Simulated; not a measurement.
Base system: AlCr2C (space group P6_3/mmc, No. 194; a = 2.840 Å, c = 12.705 Å; non-magnetic). Axes: x lies along a and z along c of the hexagonal cell.

All numbers come from PBE, PAW, 420 eV (spin-orbit coupling left out).

Base values:

- Pressure: 0.0 GPa

The change: strain tensor (xx, yy, zz, yz, xz, xy) = (+1.04, −0.50, +0.36, +1.61, +0.27, +0.88) %, atoms relaxed at fixed cell.

Question: Estimate the effect on the energy relative to the base and pressure.

Answer: The energy rises by 8.1 meV/atom; the pressure (mean of the normal stresses, compression positive) goes from zero to -1.3 GPa.

Without a gap, meshes like the base's 19×19×4 leave anisotropic stresses uncertain by several tenths of a GPa, and small strain energies with them. Whether these cells are dynamically stable was not tested. Starting moments died away, wholly or in part, for the base; another magnetic solution may exist. All final runs are without spin polarisation.
